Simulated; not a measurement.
Start of a relaxation of hcp Mg (1 0 0) on wurtzite AlN (1 0 0) (film strained to the substrate, started from cuts of the bulks and a machine-learned relaxation; slabs Al10N10 and Mg8, which can lie off the formulas), prepared with a machine-learned potential:…

```
CELL_PARAMETERS angstrom
      5.01816     0.00000    -0.13176
      0.00000     3.13025    -0.00700
      1.37143     0.19971    25.47079
ATOMIC_POSITIONS crystal
  Al 0.42638 0.22899 0.03447
  Al 0.90102 0.22814 0.10107
  N  0.79259 0.22747 0.03151
  N  0.28267 0.22837 0.10484
  Al 0.40174 0.72674 0.13974
  Al 0.88829 0.72358 0.20979
  N  0.78125 0.72646 0.13882
  N  0.26780 0.72362 0.21014
  Al 0.38225 0.22197 0.24577
  Al 0.87067 0.21847 0.31578
  N  0.76158 0.22198 0.24494
  N  0.24966 0.21839 0.31648
  Al 0.36506 0.71671 0.35166
  Al 0.85673 0.71315 0.42166
  N  0.74475 0.71682 0.35130
  N  0.23601 0.71302 0.42264
  Al 0.34506 0.21120 0.46027
  Al 0.85374 0.20833 0.52674
  N  0.72792 0.21154 0.45661
  N  0.21909 0.20712 0.53021
  Mg 0.32616 0.70469 0.57844
  Mg 0.84707 0.20012 0.63660
  Mg 0.34509 0.18899 0.70187
  Mg 0.84817 0.68636 0.74515
  Mg 0.35283 0.69478 0.81410
  Mg 0.85623 0.17802 0.85763
  Mg 0.35654 0.23770 0.92323
  Mg 0.86863 0.72959 0.98059
```

These are PBE (plane waves to 420 eV, PAW) values and carry that method's errors. Spin–orbit coupling is left out; the runs are not spin-polarised. Its k-point mesh 6×10×1, Fermi–Dirac width 0.05 eV.

Held fixed: cell quantities a, b, gamma; free forces relaxed under 0.04 eV/Å.

Problem. What does it relax into, and how much energy is released?

Solution. The energy falls by 0.801 eV, and the end has space group P1.

```
CELL_PARAMETERS angstrom
      5.01590    -0.00124    -0.20002
     -0.00328     3.12846    -0.10618
      1.01183    -0.60997    24.99446
ATOMIC_POSITIONS crystal
  Al 0.38719 0.09542 0.02689
  Al 0.87139 0.12935 0.09929
  N  0.75108 0.09554 0.02909
  N  0.25421 0.12917 0.09839
  Al 0.37637 0.64636 0.13521
  Al 0.87472 0.68081 0.20835
  N  0.75622 0.64674 0.13647
  N  0.25648 0.68054 0.20750
  Al 0.37524 0.19755 0.24393
  Al 0.87512 0.23194 0.31694
  N  0.75658 0.19780 0.24469
  N  0.25645 0.23171 0.31619
  Al 0.37451 0.74868 0.35251
  Al 0.87593 0.78313 0.42565
  N  0.75626 0.74897 0.35338
  N  0.25579 0.78276 0.42441
  Al 0.37086 0.30013 0.46157
  Al 0.88645 0.33406 0.53396
  N  0.75367 0.30034 0.46248
  N  0.25036 0.33393 0.53179
  Mg 0.38132 0.85340 0.57364
  Mg 0.84858 0.89563 0.64601
  Mg 0.34456 0.41482 0.68853
  Mg 0.84455 0.45592 0.76030
  Mg 0.34470 0.97337 0.80053
  Mg 0.84511 0.01455 0.87231
  Mg 0.34931 0.53366 0.91482
  Mg 0.88196 0.57605 0.98723
```
